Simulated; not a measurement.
Start from GaSb in the zinc blende structure (space group F-43m, No. 216; a = 6.111 Å). Axes: x, y, z lie along the cube axes.

Method: PBEsol, without spin-orbit coupling.

Strains are applied to the cell and any free atomic positions relax; under biaxial strain the out-of-plane vector relaxes too.

One change was made to it. Results:

| quantity | base | after |
|---|---|---|
| energy relative to the base (free energy F) | 0 meV/atom | +0.4 meV/atom |
| valley order (the lowest conduction-band minima on the path, energy above the VBM, named in the base's zone) | – | Γ 0.02 eV; L along [111] 0.35 eV; a point along [010], about 0.9 Å⁻¹ from Γ 0.75 eV; a point along [001], about 0.9 Å⁻¹ from Γ 0.83 eV |
| pressure (mean of the normal stresses, compression positive) | 0.0 GPa | 0.3 GPa |
| volume per atom | 28.53 Å³ | 28.37 Å³ |

Problem. Which change produced these results?
A. biaxial strain −2.00 %, plane normal [001], relaxed out of plane
B. biaxial strain −1.00 %, plane normal [001], relaxed out of plane
C. biaxial strain −3.00 %, plane normal [001], relaxed out of plane
D. biaxial strain −0.50 %, plane normal [001], relaxed out of plane

Solution. D, biaxial strain −0.50 %, plane normal [001], relaxed out of plane. For comparison, the valley order in the other runs: biaxial strain −3.00 %, plane normal [001], relaxed out of plane gives Γ 0.10 eV; L along [111] 0.26 eV; a point along [010], about 0.9 Å⁻¹ from Γ 0.49 eV; a point along [001], about 0.9 Å⁻¹ from Γ 0.96 eV; biaxial strain −1.00 %, plane normal [001], relaxed out of plane gives Γ 0.04 eV; L along [111] 0.34 eV; a point along [010], about 0.9 Å⁻¹ from Γ 0.70 eV; a point along [001], about 0.9 Å⁻¹ from Γ 0.86 eV; biaxial strain −2.00 %, plane normal [001], relaxed out of plane gives Γ 0.07 eV; L along [111] 0.30 eV; a point along [010], about 0.9 Å⁻¹ from Γ 0.59 eV; a point along [001], about 0.9 Å⁻¹ from Γ 0.91 eV.

Spin-orbit coupling, missing from the scalar runs, can matter with Sb. The levels and masses belong to the bands next to the band gap. Whether these cells are dynamically stable was not tested. All final runs are without spin polarisation.
